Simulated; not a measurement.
Hexagonal WC, treated with HSE06 (PAW).

Numerical settings: plane-wave cutoff 520 eV, 12×12×12 k mesh, Fermi–Dirac smearing of the program's default width, no spin polarisation, scalar-relativistic PAW data made under PBE.

Computed at the level's own relaxed cell.

Elastic tensor (GPa, Voigt notation, ions relaxed):

```
  793.5   244.7   174.8     0.0     0.0     0.0
  244.7   793.5   174.8     0.0     0.0     0.0
  174.8   174.8  1067.7     0.0     0.0     0.0
    0.0     0.0     0.0   342.9     0.0     0.0
    0.0     0.0     0.0     0.0   342.9     0.0
    0.0     0.0     0.0     0.0     0.0   274.4
```

### Question
Work out the Voigt, Reuss and Hill averages of the bulk and shear moduli, Young's modulus and Poisson's ratio from the printed constants.

### Answer
K_V = [C11 + C22 + C33 + 2(C12 + C13 + C23)]/9 = [2654.7 + 2 × 594.3]/9 = 427.0 GPa. G_V = [2654.7 − 594.3 + 3 × 960.2]/15 = 329.4 GPa. From the compliances S = C⁻¹, K_R = 423.3 and G_R = 321.2 GPa. Hill means: K = 425.1, G = 325.3 GPa. E = 9KG/(3K + G) = 778 GPa, ν = (3K − 2G)/(6K + 2G) = 0.20, K/G = 1.31.

Note: hybrids on metals are sensitive to the k mesh.

Spin–orbit coupling is not included.

Computed values are for the static lattice.
